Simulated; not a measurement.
Cell and atoms of amorphous Si₂₀O₃₀C₁₀H₂₀:

```xyz
80
Lattice="10.7047 0.0000 0.0000 0.0000 10.7047 0.0000 0.0000 0.0000 10.7047" Properties=species:S:1:pos:R:3 pbc="T T T"
Si     7.0977     0.3530     6.7583
Si     7.8692     4.2619     2.1333
Si     8.6275     7.6861     9.4860
Si     1.8757     4.1991     4.7216
Si     9.6515     3.7819     4.1140
Si     2.7514     4.2683     7.2396
Si     0.7090     5.5148     2.1654
Si     0.0121    10.4732     6.5833
Si     8.7826     1.4743     7.9745
Si     2.7728     5.0567    10.4509
Si     2.9501    10.0932     5.7131
Si     0.4127     9.2997     0.0318
Si     2.6161     8.1261     0.2336
Si     5.0566     0.7416     1.3959
Si     5.1753     8.0415     2.4990
Si     5.2706     9.1319     7.5517
Si     5.6301     3.5873     0.0357
Si     4.1992     1.8653     4.1805
Si     5.9216     4.7453     8.0579
Si     7.5199     8.7477     6.8430
O      5.7827    10.6761     7.8884
O      6.0375     7.3267     3.9126
O      4.2176     0.9632     2.7421
O      6.1974     6.0998     8.9445
O      6.4723    10.5759     1.7462
O      9.7838     8.7289    10.0210
O      5.5570     2.0809     0.6345
O      8.9312     2.9647     6.9766
O      0.3615     7.0729     1.7502
O      7.3756     4.5948     7.1616
O      3.9819     9.1015     6.5229
O      3.1387     6.6737    10.4568
O      8.6827     1.4889     2.5211
O      2.3743     4.6570     8.9145
O      5.9342     3.4987     9.1241
O     10.3334     0.9192     7.7489
O      6.9452     4.2989     0.7531
O      5.7959     2.2270     4.4719
O      4.1808     4.3298     0.2499
O      1.5093     5.4589     3.6154
O      8.5799     4.4318     5.3349
O      7.6651     7.8034     5.3691
O      3.9667     9.0154     0.7079
O      3.6951     0.7608     5.3008
O      8.5431     9.8222     3.6855
O      8.4843     7.8606     7.8500
O      1.7960     9.0259     9.8031
O      1.5901     4.8345     0.8983
O      0.3493     3.4290     4.8357
O      1.6620    10.4629     6.6712
C      1.1526     8.2187     1.4457
C      9.6181     4.9917     2.6396
C      7.4041     9.1818     3.4125
C      6.4124     9.4693     2.4959
C      3.2049     3.3149     3.9988
C      4.1308    10.3822     0.1862
C      7.0425     8.0686     4.2631
C      4.5238     4.9045     6.8889
C      8.5700     2.6293     2.9245
C      8.2829     3.9559     6.5123
H      0.2445     0.0476     0.2883
H      7.3867     8.1049    10.1860
H      4.4849     5.9694     6.6014
H      8.6032    10.6959     3.2096
H      6.2850     1.5616     5.0367
H      5.3755     6.9708     1.5009
H      4.7709     4.3607     5.9596
H      5.5450     6.8221     8.8993
H      3.1504     0.1073    10.6467
H      4.7520     8.4668     8.8061
H      9.0522     6.2936     9.7663
H      2.4752     9.3400     4.5274
H      7.0189     4.8688     3.1921
H      3.8466     8.1563     3.1329
H      3.6809     4.0088     3.2886
H      1.3858     8.7856     2.3620
H      2.8446     2.7736     7.2978
H      8.6917     2.0190     9.3623
H      9.3459     5.9947     3.0172
H      4.6989    10.3379     9.9518
```

Calculation: PBE, scalar-relativistic without spin-orbit coupling (plane waves to 420 eV, PAW).

A CHGNet melt-quench gave the starting glass, which DFT then relaxed. O atoms were pushed apart under 1.9 Å during the dynamics, to hinder bonds among them. The hot cell started wider than the set density and was brought back towards it in steps. It is the lowest in DFT energy of 2 quenches. It is a model cell: composition and starting density were chosen by hand, and all elements were melted together. No dispersion term was used. Its density started from a set value of 1.60 and ended at 1.60 g/cm³. Cooling (nominally 420 K/ps over its main leg) ran many orders faster than in experiment, which tends to leave more defects and strain. A cell of this size samples the disorder only roughly. The volume was held where the preparation left it, at a PBE pressure of -0.8 GPa (tension). Stress components on the final sampling reach 1.8 GPa.

Cut-offs for bonds: Si-Si 2.60 Å, Si-O 1.98 Å, Si-C 2.19 Å, Si-H 1.72 Å, O-O 1.58 Å, O-C 1.66 Å, O-H 1.20 Å, C-C 1.78 Å, C-H 1.32 Å, H-H 0.90 Å. Two cations that share two anions don't count as bonded, nor two that share one unless they lie closer than Si-Si 2.38 Å, Si-C 2.00 Å, C-C 1.63 Å.

**Question.** Give the coordination numbers, mean bond lengths and angles.

**Answer.** 
```json
{
  "Mean coordination of Si": "3.75 (1 with 2, 3 with 3, 16 with 4)",
  "Mean coordination of O": "1.97 (1 with 1, 29 with 2)",
  "Mean coordination of C": "3.40 (6 with 3, 4 with 4)",
  "Mean coordination of H": "1.00 (20 with 1)",
  "Mean Si-O bond": "1.672 Å (spread 0.048 Å, 46 counted)",
  "Mean Si-C bond": "1.889 Å (spread 0.067 Å, 13 counted)",
  "Mean Si-H bond": "1.488 Å (spread 0.010 Å, 10 counted)",
  "Mean O-C bond": "1.324 Å (spread 0.071 Å, 10 counted)",
  "Bond angle at Si": "mean 108.6°, spread 9.9°",
  "Bond angle at O": "mean 133.6°, spread 16.8°",
  "Bond angle at C": "mean 113.6°, spread 13.4°"
}
```

**Question.** Which atoms depart from the most common coordination of their element?

**Answer.** Si1 has 3 (O21 1.78 Å, Si20 2.35 Å, Si9 2.36 Å); Si4 has 3 (O49 1.71 Å, O40 1.72 Å, C55 1.75 Å; Si6 at 2.67 Å just beyond); Si6 has 3 (H77 1.50 Å, O34 1.76 Å, C58 1.92 Å; Si4 at 2.67 Å just beyond); Si8 has 2 (O50 1.65 Å, O36 1.68 Å); O33 has 1 (C59 1.21 Å); C51 has 4 (H76 1.10 Å, O29 1.43 Å, Si13 1.90 Å, Si12 1.93 Å); C52 has 4 (H79 1.11 Å, Si5 1.91 Å, Si7 1.93 Å, Si2 1.96 Å); C56 has 4 (H69 1.10 Å, H80 1.10 Å, O43 1.47 Å, Si14 1.86 Å); C58 has 4 (H63 1.10 Å, H67 1.10 Å, Si19 1.83 Å, Si6 1.92 Å).
